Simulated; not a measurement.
The reference is AlN in the rock salt structure (space group Fm-3m, No. 225; a = 4.0452 Å; a cell from a computed database, its experimental status unchecked).

Computed with PBEsol, no spin-orbit coupling.

Before the change:

Smallest direct gap: 5.63 eV
Pressure: 0.00 GPa

Now apply this change: an isotropic linear strain of −1.17 %; the atoms relax in the strained cell.

Task: What happens to the smallest direct gap, pressure and mean gap deformation potential ΔEg/Δln V?

Result: The smallest direct gap goes up by 0.51 eV, from 5.63 eV to 6.14 eV; the pressure goes from zero to 9.95 GPa; the mean gap deformation potential ΔEg/Δln V comes out as -9.7 eV.

No phonon test of stability was made. This is not the structure that AlN has at room temperature and ambient pressure.
